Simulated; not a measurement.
Base system: AgRhO2 (space group R-3m, No. 166; a = 3.053 Å, c = 18.577 Å (hexagonal axes); a cell from a computed database, its experimental status unchecked).

Perturbation: every lattice vector is shortened by 3.20 %; the atoms relax in the strained cell.

Levels (PAW): PBEsol (420 eV, scalar-relativistic without spin-orbit coupling); PBEsol+SOC (420 eV, spin-orbit coupling included).

The geometry is relaxed with PBEsol.

PBEsol width of the top valence band: 1.33 eV
PBEsol lowest conduction level above the VBM at special points: Γ 1.85 eV; F 2.21 eV; L 2.23 eV; H₀ 2.35 eV
PBEsol pressure: 21.39 GPa

Problem. How does going to PBEsol+SOC change the width of the top valence band, lowest conduction level above the VBM at special points and pressure?

Solution. The width of the top valence band drops by 0.02 eV, from 1.33 eV to 1.31 eV; the lowest conduction level above the VBM at special points goes from Γ 1.85 eV; F 2.21 eV; L 2.23 eV; H₀ 2.35 eV to Γ 1.84 eV; F 2.20 eV; L 2.21 eV; H₀ 2.35 eV; the pressure increases by 0.11 GPa, from 21.39 GPa to 21.50 GPa.

Single points use the geometry relaxed with PBEsol. Differences between runs with and without spin-orbit coupling are approximate. The levels and masses belong to the bands next to the band gap. Stability against distortions was not tested.
